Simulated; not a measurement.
Consider ZnS in the wurtzite structure (space group P6_3mc, No. 186; a = 3.8453 Å, c = 6.3052 Å). Axes: x lies along a and z along c of the hexagonal cell.

Method: PBE/PAW, scalar-relativistic without spin-orbit coupling.

Before the change:

| Quantity | Value |
|---|---|
| Shortest interatomic distance | 2.357 Å |
| Electron mass | 0.16 mₑ along c, 0.18 mₑ across (at Γ) |

Now apply this change: tensor shear ε_xz = +0.67 % (engineering shear γ = 0.0134), atoms relaxed at fixed cell.

Question: Estimate the effect on the energy relative to the base.

Answer: The energy goes up by 0.3 meV/atom.

Question: Estimate the effect on the stress.

Answer: The stress (xx, yy, zz, yz, xz, xy; compression positive) amounts to (-0.01, 0.00, 0.01, 0.00, -0.37, 0.00) GPa.

Question: How does this affect the shortest interatomic distance?

Answer: The shortest interatomic distance shrinks by 0.0024 Å, from 2.357 Å to 2.354 Å.

Question: How does this affect the electron mass?

Answer: The electron mass becomes 0.16 mₑ along z, 0.18 mₑ across (at Γ) (base: 0.16 mₑ along c, 0.18 mₑ across (at Γ)).

The levels and masses belong to the bands next to the band gap. The cells carry an imposed strain or load. Masses are band curvatures over ±0.01 Å⁻¹ around the edge. Whether these cells are dynamically stable was not tested.
